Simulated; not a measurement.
Starting geometry of a relaxation of a model of amorphous Si$_{24}$C$_{40}$, as a machine-learned potential (CHGNet) and a short ab initio anneal left it, thermal displacements included (the thermostat lags, so the frame can be far hotter than the set 300 K). It is a model cell: composition and starting density were chosen by hand, and all elements were melted together.

```yaml
crystal:
  lattice:
    - [8.57916, 0.00000, 0.00000]
    - [0.00000, 8.57916, 0.00000]
    - [0.00000, 0.00000, 8.57916]
  atoms:
    - { symbol: Si, position: [0.92858, 0.88375, 0.36496] }
    - { symbol: Si, position: [0.34342, 0.31967, 0.30307] }
    - { symbol: Si, position: [0.38738, 0.12409, 0.74279] }
    - { symbol: Si, position: [0.86184, 0.32306, 0.77217] }
    - { symbol: Si, position: [0.59910, 0.28121, 0.50556] }
    - { symbol: Si, position: [0.99084, 0.49542, 0.48193] }
    - { symbol: Si, position: [0.93352, 0.19796, 0.20024] }
    - { symbol: Si, position: [0.87907, 0.10480, 0.88969] }
    - { symbol: Si, position: [0.59866, 0.93737, 0.48637] }
    - { symbol: Si, position: [0.41404, 0.85981, 0.70941] }
    - { symbol: Si, position: [0.20551, 0.35221, 0.66733] }
    - { symbol: Si, position: [0.65313, 0.60538, 0.93949] }
    - { symbol: Si, position: [0.19618, 0.02963, 0.93258] }
    - { symbol: Si, position: [0.25798, 0.74244, 0.43601] }
    - { symbol: Si, position: [0.73309, 0.81498, 0.18175] }
    - { symbol: Si, position: [0.63591, 0.58752, 0.38094] }
    - { symbol: Si, position: [0.59033, 0.08600, 0.98289] }
    - { symbol: Si, position: [0.07380, 0.72126, 0.12884] }
    - { symbol: Si, position: [0.90467, 0.55248, 0.24221] }
    - { symbol: Si, position: [0.12412, 0.65336, 0.79289] }
    - { symbol: Si, position: [0.23444, 0.06862, 0.47140] }
    - { symbol: Si, position: [0.41135, 0.90629, 0.16385] }
    - { symbol: Si, position: [0.61262, 0.38994, 0.11698] }
    - { symbol: Si, position: [0.32381, 0.65921, 0.07587] }
    - { symbol: C, position: [0.55244, 0.38324, 0.32241] }
    - { symbol: C, position: [0.36070, 0.23620, 0.54000] }
    - { symbol: C, position: [0.57686, 0.48185, 0.69520] }
    - { symbol: C, position: [0.85470, 0.55134, 0.83943] }
    - { symbol: C, position: [0.43735, 0.49257, 0.80257] }
    - { symbol: C, position: [0.21266, 0.30792, 0.98498] }
    - { symbol: C, position: [0.83294, 0.94130, 0.70846] }
    - { symbol: C, position: [0.02675, 0.40206, 0.18094] }
    - { symbol: C, position: [0.01121, 0.55567, 0.94082] }
    - { symbol: C, position: [0.98679, 0.15096, 0.53763] }
    - { symbol: C, position: [0.29628, 0.53479, 0.71189] }
    - { symbol: C, position: [0.98401, 0.01959, 0.66734] }
    - { symbol: C, position: [0.08790, 0.41939, 0.02307] }
    - { symbol: C, position: [0.36914, 0.63307, 0.58156] }
    - { symbol: C, position: [0.73245, 0.79537, 0.39312] }
    - { symbol: C, position: [0.60906, 0.88751, 0.00458] }
    - { symbol: C, position: [0.64141, 0.33202, 0.70671] }
    - { symbol: C, position: [0.38533, 0.92087, 0.38574] }
    - { symbol: C, position: [0.68854, 0.11970, 0.44162] }
    - { symbol: C, position: [0.00646, 0.03967, 0.05918] }
    - { symbol: C, position: [0.02246, 0.65604, 0.59944] }
    - { symbol: C, position: [0.15550, 0.45890, 0.31796] }
    - { symbol: C, position: [0.57803, 0.77780, 0.84475] }
    - { symbol: C, position: [0.05500, 0.80985, 0.51904] }
    - { symbol: C, position: [0.54215, 0.58555, 0.56727] }
    - { symbol: C, position: [0.70819, 0.60026, 0.16307] }
    - { symbol: C, position: [0.87080, 0.66688, 0.70950] }
    - { symbol: C, position: [0.31182, 0.22750, 0.12122] }
    - { symbol: C, position: [0.99025, 0.32297, 0.58263] }
    - { symbol: C, position: [0.38282, 0.08193, 0.05529] }
    - { symbol: C, position: [0.94535, 0.89063, 0.14832] }
    - { symbol: C, position: [0.48770, 0.48691, 0.96446] }
    - { symbol: C, position: [0.22351, 0.62105, 0.26200] }
    - { symbol: C, position: [0.20230, 0.85413, 0.78697] }
    - { symbol: C, position: [0.85450, 0.10199, 0.39594] }
    - { symbol: C, position: [0.22398, 0.23291, 0.84128] }
    - { symbol: C, position: [0.56620, 0.22256, 0.79564] }
    - { symbol: C, position: [0.76393, 0.77973, 0.72822] }
    - { symbol: C, position: [0.75227, 0.21669, 0.08309] }
    - { symbol: C, position: [0.12217, 0.92821, 0.63078] }
```

Calculation: PBE, scalar-relativistic without spin-orbit coupling (plane waves to 420 eV, PAW). Sampling: one k-point at (1/4, 1/4, 1/4); Fermi-Dirac width 0.05 eV; no spin polarisation. The cell may change its volume, not its shape.

Bonds are counted up to Si-Si 2.66 Å, Si-C 2.24 Å, C-C 1.78 Å.

**Question.** What does the relaxation do?

**Answer.** The energy falls by 205 meV/atom in 23 steps, and the largest force component goes from 6.19 to 0.011 eV/Å. Self-consistency was reached. The volume changes by +3.7 %, to 654.8 Å³ (the energy change holds a step of up to some meV/atom where a fresh plane-wave basis is taken at the new cell). Stress components of up to 4.0 GPa stay. Mean coordination at one set of cut-offs (metal atoms count anions alone where O, N, F or Cl are present): Si 4.50 to 4.46, C 3.65 to 3.67. A later run seeded with moments lost them.

**Question.** How do the atoms move (Å, apart from the cell's own change and a common shift)?

**Answer.** 
```
atom     dx     dy     dz
----  -----  -----  -----
C62    0.36   0.45   0.43
Si20   0.50   0.08   0.49
C47    0.58   0.29   0.14
C31    0.31   0.33   0.38
Si10   0.42   0.17   0.14
Si18  -0.30  -0.28  -0.02
Si8   -0.15   0.29   0.17
Si19  -0.26  -0.19   0.12
Si4    0.02   0.25  -0.20
C45   -0.28   0.13   0.04
Si9   -0.24  -0.11  -0.16
C49   -0.27  -0.09  -0.11
Si5   -0.20  -0.14  -0.15
C51    0.11   0.19   0.14
C42   -0.12  -0.11  -0.20
Si17  -0.06   0.24   0.04
C25   -0.21   0.09  -0.07
C38   -0.11  -0.18  -0.11
C39   -0.16  -0.06  -0.16
C57   -0.12  -0.10  -0.17
Si3    0.15   0.17   0.03
C61    0.22  -0.07  -0.02
Si24   0.17  -0.14  -0.07
Si15   0.08  -0.05  -0.21
C41    0.13   0.07  -0.17
C50   -0.03  -0.05  -0.21
Si2   -0.19   0.05   0.09
Si14   0.00  -0.12  -0.17
Si12   0.14  -0.02  -0.16
Si16  -0.15   0.03  -0.14
Si22   0.08  -0.09  -0.17
C27   -0.18  -0.02  -0.09
C52   -0.20  -0.03   0.01
C32   -0.03  -0.16   0.13
C40    0.09   0.14   0.11
C37   -0.10  -0.14   0.07
C43    0.01  -0.18   0.01
C58    0.14   0.10  -0.06
C30   -0.10  -0.06   0.13
C48    0.13  -0.11  -0.02
Si7   -0.14  -0.07   0.06
C63   -0.13   0.10   0.00
C53    0.12  -0.09   0.04
Si21  -0.02  -0.14   0.02
C36    0.10   0.03  -0.08
Si1   -0.11   0.00   0.07
C59    0.05  -0.05   0.11
C28    0.13   0.00  -0.01
C64    0.12  -0.05   0.01
C54   -0.10   0.06   0.06
C26   -0.10  -0.06  -0.04
Si6    0.12  -0.01  -0.01
C56   -0.06   0.08  -0.04
C46   -0.07  -0.02  -0.06
Si11   0.00  -0.09   0.00
Si13  -0.07  -0.02   0.05
C55    0.06  -0.06  -0.01
C29   -0.01  -0.06  -0.06
C33    0.06  -0.05   0.04
C44   -0.06  -0.04   0.03
C34    0.03  -0.05  -0.04
C60    0.00  -0.07   0.03
Si23  -0.05   0.05  -0.02
C35   -0.01   0.05   0.03
```
